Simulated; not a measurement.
MgSe (Fm-3m): ε∞ = 5.758, static ε₀ = 17.11, effective LO energy 39.0 meV, hole mass 0.952 mₑ (band masses from PBEsol with spin-orbit coupling, rigid bands run with cell and atoms relaxed with PBEsol; dielectric constants and zone-centre modes from r2SCAN on its own relaxed cell).

Work out the Fröhlich coupling α = (1/ε∞ − 1/ε₀) √(m Ry/ħω_LO) and what it means for transport at 300 K.

1/ε∞ − 1/ε₀ = 0.115 and √(m × 13.606 eV/ħω) = 18.2, so α = 2.10; in weak coupling the polaron mass is about m(1 + α/6). By Feynman's variational polaron with Hellwarth and Biaggio's mobility, the polar-phonon-limited mobility is 12.1 cm²/(V·s) at 300 K (21 at 200 K, 9.3 at 400 K).

Model: isotropic Fröhlich coupling of one parabolic band to one effective longitudinal optical (LO) phonon, from the dielectric constants and phonon modes at the zone centre, chosen so that α equals the sum over the polar modes. Acoustic, nonpolar, intervalley and impurity scattering are left out, and they lower the mobility further; with several valleys or bands the averaged mass is a rough stand-in. Semilocal functionals tend to overestimate ε∞, which makes α low and the mobility high.
